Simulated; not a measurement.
Take BaSnO$_{3}$ in the cubic perovskite structure (space group Pm-3m, No. 221; a = 4.131 Å) as the base.

The change: hydrostatic tension (pressure −2 GPa).

Levels (PAW): r2SCAN (500 eV, no SOC); HSE06 (420 eV, no spin-orbit coupling).

The geometry is relaxed with r2SCAN.

| Property | Result |
|---|---|
| r2SCAN lowest conduction level above the VBM at special points | Γ 1.40 eV; X 5.44 eV; R 5.90 eV |

With HSE06 at the same geometry, the lowest conduction level above the VBM at special points goes from Γ 1.40 eV; X 5.44 eV; R 5.90 eV to Γ 2.33 eV; X 6.60 eV; R 6.86 eV.

Single points use the geometry relaxed with r2SCAN. Their cutoffs differ, which shifts pressures a little. The hybrid gap comes from the SCF mesh plus the semilocal run's edge points and a few special points and is an upper bound. The levels and masses belong to the bands next to the band gap. Load acts through the strain it causes; cell and atoms are relaxed under it. Stability against distortions was not tested.
